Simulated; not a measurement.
Consider W in the bcc (W type) structure (space group Im-3m, No. 229).

```
CELL_PARAMETERS angstrom
     -1.59176     1.59176     1.59176
      1.59176    -1.59176     1.59176
      1.59176     1.59176    -1.59176
ATOMIC_POSITIONS crystal
  W  0.00000 0.00000 0.00000
```

Cartesian axes are those of the cell as printed.

Computed with an electronic-structure code, PBE, PAW, cutoff 420 eV, without spin-orbit coupling.

For the base:

| Property | Value |
|---|---|
| Shortest interatomic distance | 2.757 Å |

Perturbation: a free-standing slab of 5 layers (5 atoms, 1 a layer) is cut normal to [110], with 15 Å of vacuum and the in-plane cell held at bulk.

Q: Estimate the effect on the excess energy per area of both faces.

A: The excess energy per area of both faces (slab less bulk energy over the cell's area: twice a surface energy) comes out as 6.6 J/m² (uncertain by up to 0.1 J/m²).

Q: How does this affect the shortest interatomic distance?

A: The shortest interatomic distance decreases by 0.065 Å (2.757 Å → 2.692 Å).

Slab and bulk use different k-meshes, which limits the precision of the excess energy. Whether these cells are dynamically stable was not tested. The final runs are not spin-polarised.
